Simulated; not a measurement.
Start of a relaxation of (AlP)4/(AlAs)4 wurtzite (10-10) superlattice on AlAs (AlP and AlAs held in this type, which need not be the stable form):

```
CELL_PARAMETERS angstrom
      4.04208     0.00000     0.00000
      0.00000     6.64291     0.00000
      0.00000     0.00000    27.10486
ATOMIC_POSITIONS crystal
  Al 0.00000 0.00000 0.00000
  P  0.00000 0.37600 0.00000
  Al 0.50000 0.50000 0.04029
  P  0.50000 0.87600 0.04029
  Al 0.50000 0.00000 0.12088
  P  0.50000 0.37600 0.12088
  Al 0.00000 0.50000 0.16117
  P  0.00000 0.87600 0.16117
  Al 0.00000 0.00000 0.24175
  P  0.00000 0.37600 0.24175
  Al 0.50000 0.50000 0.28205
  P  0.50000 0.87600 0.28205
  Al 0.50000 0.00000 0.36263
  P  0.50000 0.37600 0.36263
  Al 0.00000 0.50000 0.40292
  P  0.00000 0.87600 0.40292
  Al 0.00000 0.00000 0.48626
  As 0.00000 0.37600 0.48626
  Al 0.50000 0.50000 0.52930
  As 0.50000 0.87600 0.52930
  Al 0.50000 0.00000 0.61538
  As 0.50000 0.37600 0.61538
  Al 0.00000 0.50000 0.65842
  As 0.00000 0.87600 0.65842
  Al 0.00000 0.00000 0.74450
  As 0.00000 0.37600 0.74450
  Al 0.50000 0.50000 0.78754
  As 0.50000 0.87600 0.78754
  Al 0.50000 0.00000 0.87363
  As 0.50000 0.37600 0.87363
  Al 0.00000 0.50000 0.91667
  As 0.00000 0.87600 0.91667
```

All values below come from PBE (plane waves to 420 eV, PAW). Spin–orbit coupling is left out. Its k-point mesh 6×4×1, Fermi–Dirac width 0.01 eV.

Held fixed: cell quantities a, b, angles; free forces relaxed under 0.02 eV/Å.

Task: What does it relax into, and how much energy is released?

Result: The energy falls by 0.155 eV, and the end has space group Pmc2_1, which the start had and the run cannot lower.

```
CELL_PARAMETERS angstrom
      4.04208     0.00000     0.00000
      0.00000     6.64291     0.00000
      0.00000     0.00000    27.13493
ATOMIC_POSITIONS crystal
  Al 0.00000 0.00772 0.00043
  P  0.00000 0.37650 0.00080
  Al 0.50000 0.50594 0.03956
  P  0.50000 0.87697 0.03858
  Al 0.50000 0.00546 0.12087
  P  0.50000 0.37706 0.12202
  Al 0.00000 0.50553 0.16091
  P  0.00000 0.87698 0.15963
  Al 0.00000 0.00553 0.24201
  P  0.00000 0.37698 0.24330
  Al 0.50000 0.50546 0.28205
  P  0.50000 0.87706 0.28090
  Al 0.50000 0.00594 0.36336
  P  0.50000 0.37697 0.36434
  Al 0.00000 0.50772 0.40250
  P  0.00000 0.87650 0.40213
  Al 0.00000 0.99548 0.48544
  As 0.00000 0.37220 0.48745
  Al 0.50000 0.49729 0.53031
  As 0.50000 0.87222 0.52897
  Al 0.50000 0.99747 0.61507
  As 0.50000 0.37185 0.61617
  Al 0.00000 0.49744 0.65897
  As 0.00000 0.87188 0.65799
  Al 0.00000 0.99744 0.74396
  As 0.00000 0.37188 0.74494
  Al 0.50000 0.49747 0.78786
  As 0.50000 0.87185 0.78675
  Al 0.50000 0.99729 0.87261
  As 0.50000 0.37222 0.87395
  Al 0.00000 0.49548 0.91749
  As 0.00000 0.87220 0.91547
```
